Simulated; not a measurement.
# Defect calculation: Te vacancy + 1 H in zinc-blende CdTe

The numbers are results of PBE, PAW (plane waves to 420 eV), not measurements. A supercell of 64 sites (2×2×2 repeats of a cell of 8 atoms) was used; the energies come from a 2×2×2 shifted sampling of its zone. Sites at the start: the Te site; 1 H on the vacancy's neighbours. Charged cells carry a point-charge image correction with potential alignment at far atoms. Dielectric constants: PBE linear response of the host. Host gap at this level: 0.58 eV. These values are not converged in cell size to better than tenths of an eV. Levels are measured in PBE's own, too narrow, gap. Spin–orbit coupling is left out, which matters for these heavy elements. Each state is the lowest found from its start.

The name describes the start; the neighbours show where the atoms ended.

Charges with a result: +1, 0, −1. Others weren't obtained, and one of them could lie lower, also by skipping a charge.

```tsv
charge	moment (μB)	largest move off a lattice site (Å)	neighbours of the last H atom of the defect at the end (Å)	image correction with alignment (eV)
+1	not spin-polarised	0.57	Cd 1.75	-0.08
0†	quenched	0.54	Cd 1.75	0.01
−1†	not spin-polarised	0.48	Cd 1.76	0.22
```

† Not settled in this cell, so no level is given: charge 0: a level filled in part, carriers not clearly localised, level within 0.1 eV of a band edge or past it; charge −1: carriers not clearly localised, level within 0.1 eV of a band edge or past it.

Starting moments that weren't kept: charge 0 began with 1 μB and ended with 0.0.

Flagged in the runs: a strain field that reaches the edge of the cell.
